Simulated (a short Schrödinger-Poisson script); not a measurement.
Structure: symmetric double-gate stack, ZrO2 on p-type Si(100), at 300 K.

| layer | material | thickness (nm) | Na (cm⁻³) |
|---|---|---|---|
| 1 | ZrO2 | 4.2 | - |
| 2 | Si | 2 | 4e17 |
| 3 | ZrO2 | 4.2 | - |

Constants are typed, rounded textbook-type inputs, not results; the design itself was drawn at random and stands for no fabricated device. ZrO2: permittivity 25, conduction-band edge (eV) 1.45, gap (eV) 5.7, electron mass (mₑ) 0.3. Si: permittivity 11.7, conduction-band edge (eV) 0, gap (eV) 1.124, Nv at 300 K (cm⁻³) 3.1e19.

Channel valleys (confinement mass, in-plane density-of-states mass, number): Δ2 0.916, 0.19, 2; Δ4 0.19, 0.417, 4. At the gates, both at one voltage, the conduction-band edge of layer 1 lies 1.61 eV − eVg above the Fermi level of the channel. Gaps are held at their typed values at every temperature. Mesh 0.03 nm at interfaces.

From a short Schrödinger-Poisson script (our own, NumPy): 1D Poisson equation in equilibrium, electrons quantum, Hartree (BenDaniel-Duke, 12 states a valley, the channel's in-plane mass for all, wave functions ending at the dielectric), parabolic valleys, classical holes, full ionisation, no traps, pinning or gate leakage.

The same stack at other levels of the model or other numerical settings:

```
run                                          sheet density of all electrons at Vg = 0.85 V (cm⁻²)  sheet density of all electrons at Vg = 0.25 V (cm⁻²)  capacitance of both gates at Vg = 0.85 V (μF/cm²)  gate voltage at 1e11 electrons/cm² (V)  rough cost against the base
-------------------------------------------  ----------------------------------------------------  ----------------------------------------------------  -------------------------------------------------  --------------------------------------  ---------------------------
base                                                                                      2.26e13                                               9.89e11                                               6.19                                    0.17                      about 1
electrons treated as classical, Boltzmann                                                 3.86e13                                               5.13e12                                               9.65                                    0.06                          0.1
electrons treated as classical, Fermi-Dirac                                               3.39e13                                               4.76e12                                               8.26                                    0.06                          0.3
mesh six times as coarse                                                                  2.26e13                                               9.98e11                                               6.19                                    0.17                          0.5
one subband a valley                                                                      2.26e13                                               9.89e11                                               6.19                                    0.17                          0.6
```

The classical rows ignore confinement, and Boltzmann statistics overrate the density once the band edge passes the Fermi level.
